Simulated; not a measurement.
A structure of hcp Ru (1 0 0) on Si0.5Ge0.5, ordered in pairs of (001) planes (0 0 1), B on 1 of 3 substrate sites at each interface (film strained to the substrate, started from cuts of the bulks and a machine-learned relaxation; slabs B2Ge16Si12 and Ru32, which can lie off the formulas) off equilibrium:

```
CELL_PARAMETERS angstrom
      5.60108     0.00000     0.02144
      2.81209     8.40161     0.23180
      2.67981     2.84038    22.19635
ATOMIC_POSITIONS crystal
  B  0.13634 0.03721 0.06550
  Ge 0.51945 0.37399 0.00233
  Ge 0.76551 0.87283 0.00299
  Ge 0.72677 0.13248 0.08818
  Ge 0.86403 0.49907 0.07582
  Ge 0.27448 0.83625 0.01537
  Ge 0.85606 0.92919 0.25332
  Ge 0.19777 0.28463 0.26076
  Ge 0.49441 0.63276 0.24962
  Ge 0.50952 0.06256 0.32437
  Ge 0.81728 0.43997 0.31694
  Ge 0.15662 0.75496 0.32765
  Ge 0.79783 0.76865 0.56265
  Ge 0.28503 0.11840 0.48945
  Ge 0.41280 0.48906 0.49934
  B  0.67853 0.01125 0.51246
  Ge 0.02921 0.29393 0.57516
  Ge 0.27609 0.79359 0.57539
  Si 0.38021 0.01757 0.12787
  Si 0.72655 0.31980 0.15246
  Si 0.06545 0.66248 0.11623
  Si 0.06347 0.12959 0.20169
  Si 0.34527 0.48374 0.18968
  Si 0.70475 0.80290 0.17911
  Si 0.31266 0.87557 0.39786
  Si 0.67475 0.22448 0.37556
  Si 0.95603 0.56561 0.38768
  Si 0.95027 0.04730 0.44834
  Si 0.30550 0.36366 0.42722
  Si 0.63903 0.68539 0.46058
  Ru 0.71189 0.24860 0.65674
  Ru 0.23299 0.24476 0.67285
  Ru 0.97622 0.75603 0.66425
  Ru 0.49849 0.74692 0.66650
  Ru 0.65717 0.53339 0.57277
  Ru 0.16378 0.52317 0.59216
  Ru 0.93244 0.04636 0.56427
  Ru 0.43961 0.03366 0.59164
  Ru 0.46896 0.20819 0.77379
  Ru 0.94493 0.20527 0.77086
  Ru 0.71211 0.69747 0.77500
  Ru 0.20512 0.71265 0.77106
  Ru 0.36517 0.48973 0.69728
  Ru 0.84640 0.47946 0.69712
  Ru 0.61926 0.98401 0.70250
  Ru 0.09922 0.98994 0.69439
  Ru 0.17351 0.16685 0.87411
  Ru 0.67243 0.16379 0.88323
  Ru 0.42048 0.66150 0.87957
  Ru 0.92889 0.66544 0.87899
  Ru 0.07982 0.44473 0.80126
  Ru 0.56731 0.44337 0.80823
  Ru 0.32511 0.94281 0.80163
  Ru 0.82558 0.94193 0.80741
  Ru 0.94329 0.12338 0.98629
  Ru 0.41870 0.11650 0.01313
  Ru 0.14433 0.60839 0.00222
  Ru 0.65429 0.62358 0.98609
  Ru 0.79373 0.40546 0.90781
  Ru 0.27512 0.39103 0.91575
  Ru 0.05117 0.89343 0.91258
  Ru 0.52113 0.91430 0.91273
```

Method: PBE (plane waves to 420 eV, PAW). Scalar-relativistic, without spin–orbit coupling; the runs are not spin-polarised. Its k-point mesh 5×3×1, Fermi–Dirac width 0.05 eV.

Problem. What forces act on the atoms (eV/Å, in the order given), and what is the pressure?

Solution. 
| atom | Fx | Fy | Fz |
|---|---|---|---|
| B1 | -0.460 | -0.317 | 0.221 |
| Ge2 | 0.313 | 0.100 | 0.389 |
| Ge3 | -0.064 | -0.341 | 0.144 |
| Ge4 | 0.077 | 0.260 | 0.630 |
| Ge5 | -0.313 | -0.279 | 0.345 |
| Ge6 | 0.186 | 0.011 | 0.306 |
| Ge7 | -0.005 | 0.165 | -0.150 |
| Ge8 | -0.172 | -0.070 | 0.261 |
| Ge9 | 0.105 | -0.278 | 0.389 |
| Ge10 | -0.001 | 0.341 | 0.013 |
| Ge11 | 0.027 | -0.255 | -0.241 |
| Ge12 | 0.105 | -0.355 | -0.363 |
| Ge13 | 0.120 | -0.019 | -0.189 |
| Ge14 | -0.001 | 0.311 | -0.624 |
| Ge15 | -0.345 | -0.235 | -0.383 |
| B16 | -0.393 | -0.352 | -0.322 |
| Ge17 | 0.205 | 0.098 | -0.483 |
| Ge18 | -0.033 | -0.260 | -0.256 |
| Si19 | -0.403 | -0.189 | 0.008 |
| Si20 | 0.204 | -0.156 | -0.416 |
| Si21 | 0.185 | -0.092 | -0.014 |
| Si22 | 0.012 | 0.291 | 0.271 |
| Si23 | 0.032 | 0.070 | 0.173 |
| Si24 | 0.180 | 0.042 | -0.075 |
| Si25 | 0.122 | 0.225 | 0.120 |
| Si26 | 0.173 | 0.192 | -0.114 |
| Si27 | -0.038 | 0.027 | -0.223 |
| Si28 | -0.309 | -0.163 | 0.005 |
| Si29 | 0.205 | -0.214 | 0.252 |
| Si30 | 0.110 | -0.051 | 0.115 |
| Ru31 | 0.162 | -0.079 | 0.933 |
| Ru32 | 0.837 | 0.024 | -0.585 |
| Ru33 | 0.272 | -0.767 | 0.576 |
| Ru34 | 0.280 | 0.824 | 0.198 |
| Ru35 | -0.224 | 0.927 | 0.201 |
| Ru36 | -0.388 | 0.236 | 0.861 |
| Ru37 | 0.389 | -0.441 | 0.282 |
| Ru38 | 0.085 | -0.054 | 1.197 |
| Ru39 | -0.117 | -0.150 | -0.905 |
| Ru40 | 0.241 | 0.045 | -0.026 |
| Ru41 | 0.106 | 0.778 | -0.745 |
| Ru42 | 0.033 | -0.500 | -0.506 |
| Ru43 | -0.634 | -0.204 | -0.028 |
| Ru44 | 0.129 | 0.562 | 0.219 |
| Ru45 | -0.911 | -0.043 | -0.167 |
| Ru46 | -0.067 | -0.157 | 0.739 |
| Ru47 | -0.816 | 0.065 | -0.172 |
| Ru48 | 0.392 | -0.094 | -0.669 |
| Ru49 | 0.117 | 0.346 | -0.022 |
| Ru50 | -0.319 | -0.342 | 0.258 |
| Ru51 | 0.020 | -0.054 | 0.797 |
| Ru52 | -0.261 | -0.296 | 0.330 |
| Ru53 | 0.200 | 0.243 | 0.734 |
| Ru54 | -0.211 | 0.107 | 0.379 |
| Ru55 | 0.189 | -0.211 | -1.055 |
| Ru56 | 0.348 | -0.109 | -0.453 |
| Ru57 | -0.216 | 0.610 | -0.139 |
| Ru58 | -0.198 | 0.199 | -0.885 |
| Ru59 | 0.363 | -0.404 | 0.346 |
| Ru60 | 0.066 | 0.352 | -0.572 |
| Ru61 | -0.009 | 1.075 | -0.337 |
| Ru62 | 0.316 | -0.997 | -0.572 |

Pressure: 0.47 GPa.
